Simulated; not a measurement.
SrO (Fm-3m), PBE, rigid bands. Band gap 3.31 eV, N_c = 3.28e19 cm⁻³ and N_v = 2.68e20 cm⁻³ at 300 K, conductivity masses of 0.518 mₑ (electrons) and 1.36 mₑ (holes). Take k_BT = 0.02585 eV.

Q: What thermal injection velocity √(2k_BT/πm) limits a ballistic channel?

A: 7.48e6 cm/s for electrons and 4.61e6 cm/s for holes, a ratio of √(m_h/m_e) = 1.62, for dilute carriers.

Q: A film of it is 8 nm thick. Estimate the confinement energies in an infinite well.

A: ħ²π²/(2m t²) = 0.376 eV·nm²/(m/mₑ × t²) gives 11.3 meV for electrons and 4.32 meV for holes, so the gap would widen to about 3.33 eV. Finite barriers and nonparabolic bands lower this, and with several valleys or bands the heaviest mass along the normal sets the lowest level, not this average.

Q: Find the intrinsic carrier density and the intrinsic Fermi level.

A: n_i = √(N_c N_v) exp(−E_g/2k_BT) = 9.38e19 × exp(−64.02) = 1.5e-8 cm⁻³. The level lies (k_BT/2) ln(N_v/N_c) = 27 meV from mid-gap (positive towards the conduction band). Each 0.1 eV added to the gap lowers n_i by a factor of 6.9.

Rigid bands with the computed gap; masses take one relaxation time for all states. Spin-orbit coupling is left out; where it splits the top of the valence band, N_v and the p-type Seebeck coefficient come out somewhat high without it. Geometry: cell and atoms relaxed with PBEsol.
